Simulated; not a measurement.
Start from MoSe2 in the 2H-MoS2 type structure (space group P6_3/mmc, No. 194; a = 3.2771 Å, c = 12.7318 Å; layered, stacked along the Cartesian z axis).

Perturbation: a free-standing slab of 2 layers (6 atoms, 3 a layer) is cut normal to the stacking axis, with 15 Å of vacuum and the in-plane cell relaxed.

Levels (PAW): PBE-D3(BJ) (420 eV, no SOC); r2SCAN (500 eV, no spin-orbit coupling); HSE06 (420 eV, spin-orbit coupling left out); PBE+SOC (420 eV, spin-orbit coupling included).

One geometry, relaxed with PBE-D3(BJ), under each level:

Notes on the quantities. hole mass: in plane.

The valence-band top lists the three highest levels at Γ (Kramers pairs under SOC), from the VBM.

| level | band gap | lowest conduction level above the VBM at special points | valence-band top at Γ | hole mass |
|---|---|---|---|---|
| PBE-D3(BJ) | 1.10 eV | K 1.32 eV; M 1.72 eV; Γ 2.64 eV | 0.00, -0.76, -1.33 eV | 1.3 mₑ (at Γ) |
| r2SCAN | 1.23 eV | K 1.41 eV; M 1.83 eV; Γ 2.77 eV | – | – |
| HSE06 | 1.63 eV | K 1.80 eV; M 2.32 eV; Γ 3.32 eV | – | – |
| PBE+SOC | 1.09 eV | K 1.30 eV; M 1.70 eV; Γ 2.49 eV | 0.00, -0.75, -1.25 eV | 1.3 mₑ (at Γ) |

Single points use the geometry relaxed with PBE-D3(BJ). The hybrid gap comes from the SCF mesh plus the semilocal run's edge points and a few special points and is an upper bound. The spin-orbit shifts are approximate. Effective masses come from finite differences of ±0.01 Å⁻¹. Whether these cells are dynamically stable was not tested. k-point labels follow each cell's own Brillouin zone.
